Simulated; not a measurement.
The reference is BaHCl (space group P4/nmm, No. 129).

```
BaHCl
1.0
    4.41819     0.00000     0.00000
    0.00000     4.41819     0.00000
    0.00000     0.00000     7.26748
Ba H Cl
2 2 2
Cartesian
  0.00000   2.20909   5.76566
  2.20909   0.00000   1.50183
  2.20909   2.20909   0.00000
  0.00000   0.00000   0.00000
  2.20909   0.00000   4.75863
  0.00000   2.20909   2.50885
```

All numbers come from PBE, spin-orbit coupling left out.

One change was made to it. Results:

```tsv
quantity	base	after
band gap	3.46 eV	zero
c/a ratio	1.645	1.481
shortest interatomic distance	267.1 pm	215.3 pm
```

What was done to the base?
(A) pressure 15 GPa
(B) pressure 7 GPa
(C) pressure 75 GPa

C, pressure 75 GPa. For comparison, the band gap in the other runs: pressure 7 GPa gives 2.87 eV; pressure 15 GPa gives 2.35 eV.

Load acts through the strain it causes; cell and atoms are relaxed under it. Whether these cells are dynamically stable was not tested. No other phases were tried under pressure. The final runs are not spin-polarised. Gaps under 0.05 eV, about the width of the smearing, are given as zero. A zero or small gap of BaHCl under pressure 75 GPa can be the functional's error rather than a property of the material.
